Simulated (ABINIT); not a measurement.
```yaml
crystal:
  lattice:
    - [3.80768, 0.00000, 0.00000]
    - [0.00000, 3.80768, 0.00000]
    - [0.00000, 0.00000, 5.38570]
  atoms:
    - { symbol: Mg, position: [0.50000, 0.50000, 0.50000] }
    - { symbol: Cd, position: [0.00000, 0.00000, 0.00000] }
    - { symbol: S, position: [0.00000, 0.00000, 0.50000] }
    - { symbol: S, position: [0.50000, 0.50000, 0.00000] }
```

Method of the run: PBEsol, PAW (JTH v2.0 PBE PAW, files made for PBE) (plane waves; ABINIT).

The set-up and first iterations of an ABINIT log for MgCdS₂ (P4/mmm, 4 atoms in the cell):

```
 DATASET    1 : space group P4/m m m (#123); Bravais tP (primitive tetrag.)

 DATASET    2 : space group P4/m m m (#123); Bravais tP (primitive tetrag.)

 -outvars: echo values of preprocessed input variables --------
            acell      7.1954723702E+00  7.1954723702E+00  1.0177497989E+01 Bohr
             ecut      2.10000000E+01 Hartree
           enunit           2
           getden1          0
           getden2          1
             iscf1         17
             iscf2         -2
              ixc     -116133
           jdtset        1    2
           kptopt1          1
           kptopt2         -7
         kptrlatt        5    0    0      0    5    0      0    0    3
          kptrlen1     3.05324940E+01
          kptrlen2     3.00000000E+01
            natom           4
            nband1         19
            nband2         23
           nbdbuf1          0
           nbdbuf2          2
           ndtset           2
   [... lines left out ...]
           useylm           1
             xred      5.0000000000E-01  5.0000000000E-01  5.0000000000E-01
                       0.0000000000E+00  0.0000000000E+00  0.0000000000E+00
                       0.0000000000E+00  0.0000000000E+00  5.0000000000E-01
                       5.0000000000E-01  5.0000000000E-01  0.0000000000E+00
            znucl       12.00000   48.00000   16.00000

== DATASET  1 ==================================================================

 Real(R)+Recip(G) space primitive vectors, cartesian coordinates (Bohr,Bohr^-1):
 R(1)=  7.1954724  0.0000000  0.0000000  G(1)=  0.1389763  0.0000000  0.0000000
 R(2)=  0.0000000  7.1954724  0.0000000  G(2)=  0.0000000  0.1389763  0.0000000
 R(3)=  0.0000000  0.0000000 10.1774980  G(3)=  0.0000000  0.0000000  0.0982560
 Unit cell volume ucvol=  5.2693815E+02 bohr^3
 Angles (23,13,12)=  9.00000000E+01  9.00000000E+01  9.00000000E+01 degrees

 Coarse grid specifications (used for wave-functions):

 getcut: wavevector=  0.0000  0.0000  0.0000  ngfft=  30  30  45
         ecut(hartree)=     21.000   => boxcut(ratio)=   2.02110

 Fine grid specifications (used for densities):

 getcut: wavevector=  0.0000  0.0000  0.0000  ngfft=  45  45  60
         ecut(hartree)=     42.000   => boxcut(ratio)=   2.02079

   1.49271979E+03                                ecore*ucvol(ha*bohr**3)

_setup2: Arith. and geom. avg. npw (full set) are    2421.160    2421.137
--- !BeginCycle
solver: {iscf: 17, nstep: 80, nline: 4, wfoptalg: 10, }
tolerances: {tolvrs: 1.00E-12, }
...

     iter   Etot(hartree)      deltaE(h)  residm     nres2
 ETOT  1  -129.37526015613    -1.294E+02 1.134E+01 3.789E+01
 ETOT  2  -131.92670429458    -2.551E+00 1.237E-01 1.602E+03
 ETOT  3  -132.15081474907    -2.241E-01 1.412E-01 7.357E+03
 ETOT  4  -131.78830027336     3.625E-01 1.255E-01 3.765E+03
 ETOT  5  -131.76934918597     1.895E-02 3.470E-02 1.596E+01
```

Question: How does the run end?

Answer: The self-consistent stage converges, but the band-structure stage after it reaches its limit of 80 iterations with residuals still above the threshold. The run completes and gives bands, though not converged to the tolerance asked for. The log goes on:…

```
   [... 35 lines left out ...]
 ETOT 41  -131.74905783243    -2.558E-13 3.216E-09 6.425E-12
 ETOT 42  -131.74905783243     1.819E-12 5.556E-09 3.812E-12
 ETOT 43  -131.74905783243    -2.103E-12 1.503E-09 1.666E-12
 ETOT 44  -131.74905783243    -1.506E-12 2.605E-09 7.121E-13
 At SCF step   44       nres2   =  7.12E-13 < tolvrs=  1.00E-12 =>converged.

 Cartesian components of stress tensor (hartree/bohr^3)
  sigma(1 1)=  1.04259787E-04  sigma(3 2)=  0.00000000E+00
  sigma(2 2)=  1.04259787E-04  sigma(3 1)=  0.00000000E+00
  sigma(3 3)=  1.06014512E-04  sigma(2 1)=  0.00000000E+00

 ----iterations are completed or convergence reached----

 reduced coordinates (array xred) for    4 atoms
       0.500000000000      0.500000000000      0.500000000000
       0.000000000000      0.000000000000      0.000000000000
       0.000000000000      0.000000000000      0.500000000000
       0.500000000000      0.500000000000      0.000000000000
 cartesian forces (eV/Angstrom) at end:
    1     -0.00000000000000    -0.00000000000000    -0.00000000000000
    2     -0.00000000000000    -0.00000000000000    -0.00000000000000
    3     -0.00000000000000    -0.00000000000000    -0.00000000000000
   [... lines left out ...]
 Fermi (or HOMO) energy (hartree) =   0.19455   Average Vxc (hartree)=  -0.36705
 Fermi (or HOMO) energy (eV) =   5.29410   Average Vxc (eV)=  -9.98805
total_energy        : -1.31749057895040E+02
-Cartesian components of stress tensor (GPa)         [Pressure= -3.0846E+00 GPa]
 Unit cell volume ucvol=  5.2693815E+02 bohr^3
   [... lines left out ...]

 scprqt:  WARNING -
  nstep=   80 was not enough non-SCF iterations to converge;
  maximum residual=  8.259E-08 exceeds tolwfr=  1.000E-12

 ----iterations are completed or convergence reached----

 reduced coordinates (array xred) for    4 atoms
       0.500000000000      0.500000000000      0.500000000000
       0.000000000000      0.000000000000      0.000000000000
       0.000000000000      0.000000000000      0.500000000000
       0.500000000000      0.500000000000      0.000000000000

 Calculation completed.
```

The starting cell comes from a database of computed structures (which also holds hypothetical and non-ambient phases and stackings), without a prior relaxation at this level. The potentials were made for another functional than the one used.

The run was DFT, PBEsol, plane waves, PAW (JTH v2.0 PBE PAW, files made for PBE). Main settings of its input:

| key | value |
|---|---|
| pseudos | [Mg.GGA_PBE-JTH.xml, Cd.GGA_PBE-JTH.xml, S.GGA_PBE-JTH.xml] |
| ecut | 21 Ha |
| pawecutdg | 42 Ha |
| pawxcdev | 0 |
| ixc | -116133 |
| occopt | 1 |
| ngkpt | 5 5 3 |
| nshiftk | 1 |
| shiftk | 0 0 0 |
| potentials | JTH v2.0 PBE PAW |
| nband | 19 |
| kptopt | 1 |
